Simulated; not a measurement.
```yaml
crystal:
  lattice:
    - [-0.00009, 5.02881, 5.02881]
    - [5.02881, -0.00009, 5.02881]
    - [5.02881, 5.02881, -0.00009]
  atoms:
    - { symbol: Be, position: [0.00393, 0.00393, 0.00393] }
    - { symbol: Be, position: [0.99618, 0.99618, 0.49618] }
    - { symbol: Be, position: [0.99618, 0.49618, 0.99618] }
    - { symbol: Be, position: [0.00393, 0.50393, 0.50393] }
    - { symbol: Be, position: [0.49618, 0.99618, 0.99618] }
    - { symbol: Be, position: [0.50393, 0.00393, 0.50393] }
    - { symbol: Be, position: [0.50393, 0.50393, 0.00393] }
    - { symbol: Be, position: [0.49618, 0.49618, 0.49618] }
    - { symbol: S, position: [0.12493, 0.12493, 0.12493] }
    - { symbol: Se, position: [0.12496, 0.12496, 0.62496] }
    - { symbol: Se, position: [0.12496, 0.62496, 0.12496] }
    - { symbol: S, position: [0.12493, 0.62493, 0.62493] }
    - { symbol: Se, position: [0.62496, 0.12496, 0.12496] }
    - { symbol: S, position: [0.62493, 0.12493, 0.62493] }
    - { symbol: S, position: [0.62493, 0.62493, 0.12493] }
    - { symbol: Se, position: [0.62496, 0.62496, 0.62496] }
```

The mixing enthalpy is taken against the end members in the zinc blende type, relaxed in the same cell and mesh.

These are PBE (plane waves to 420 eV, PAW) values and carry that method's errors. No spin–orbit coupling; PBE gaps are too small against experiment. Its k-point mesh 4×4×4, Fermi–Dirac width 0.01 eV.

Problem. Give the composition and order of this alloy cell, and its volume, bond lengths, mixing enthalpy and gap.

Solution. A 16-atom cell of Be(S,Se) started in the zinc blende structure, site fractions S 0.500, Se 0.500, short-range order 0.00 among the nearest mixed sites (0 is random, a negative value favours unlike neighbours), space group R3m at the end, an ordered arrangement that its symmetry holds.
- volume per atom = 15.90 Å³
- Be–Se bonds (within 1.22 times the sum of covalent radii) = 2.212 Å on average, from 2.202 to 2.243 (16)
- Be–S bonds (within 1.22 times the sum of covalent radii) = 2.144 Å on average, from 2.108 to 2.157 (16)
- mixing enthalpy per site of the mixed sublattice = 37 meV
- departure of the mean lattice parameter from Vegard's line = under 0.15 %, inside the noise of the relaxations
- PBE gap over the mesh and listed points off it = 2.62 eV
